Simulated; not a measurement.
System: N vacancy in Ta3N5 (Cmcm) (charge state +3). The step: one N atom jumps into the vacancy from a nearby N site; the atom moves 2.47 Å along (0.00, 0.00, 0.24) of the unit cell; the moving atom starts with neighbours Ta at 1.96, Ta at 2.01, Ta at 2.20 Å and ends with Ta at 1.96, Ta at 2.01, Ta at 2.20 Å. DFT values are from the program (plane-wave PAW, 420 eV unless said) in a cell of 96 host sites, spin-restricted, static, with no finite-size correction. The charge state is imposed; whether it is stable for some Fermi level was not computed. Forms of the defect that were not tried may lie lower. For the PBE band: the check of the saddle point's order was inconclusive, and it lies on a symmetry element of the cell, where a band can be held.

```csv
Level,Forward barrier (eV),Cost of the band or of the saddle's single point
"CHGNet universal potential (has no charge state), its own band",0.56,-
"PBE, the Γ point alone, band relaxed",1.03,roughly 60 core-minutes
"PBE, a 2×2×2 k-point mesh shifted by half a step, same geometries",1.08,roughly 9 core-minutes
"r2SCAN at 500 eV, the Γ point alone, same geometries",1.17,very roughly 90 core-seconds
```

The program is a quantum-chemistry and plane-wave code.
